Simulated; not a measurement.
Step by step: formation energy of CaC16 (Cm) from the elements

Subject: the formation energy of CaC16 (Cm) from the elements. Reaction: Ca (fcc) + 16 C (graphite) → CaC16 (Cm). The sign is products less reactants. The value is per atom of the solid.

CaC16 (Cm), 17 atoms in the cell; this is a structure built by hand that this text hasn't matched to a measured one. Conventional cell: a = 8.5979 Å, b = 4.9643 Å, c = 7.9075 Å, α = 90.00°, β = 100.22°, γ = 90.00°.

Setting: static, neutral cells (PAW) whose structures rest at the PBE+D3(BJ) level. The program runs with its default PAW set. Other levels take these structures. The lattices are those relaxed with PBE+D3(BJ), so at other levels the solids can be strained. Larger cells are relaxed on a coarser mesh till forces fall under 0.03 eV/Å, which some starts already meet.

Total energies of the cells in eV, at zero smearing width. They compare only within one column; the weights balance every element.

```
cell          atoms  weight    r2SCAN+D4
------------  -----  ------  -----------
CaC16 (Cm)       17      +1  -5849.65649
Ca (fcc)          1      −1  -1821.68896
C (graphite)      4      −4  -1006.96431
```

r2SCAN+D4: (-5849.65649) − (-1821.68896) − 4 × (-1006.96431) = -0.110 eV; dividing by 17 atoms gives -0.0065 eV/atom.
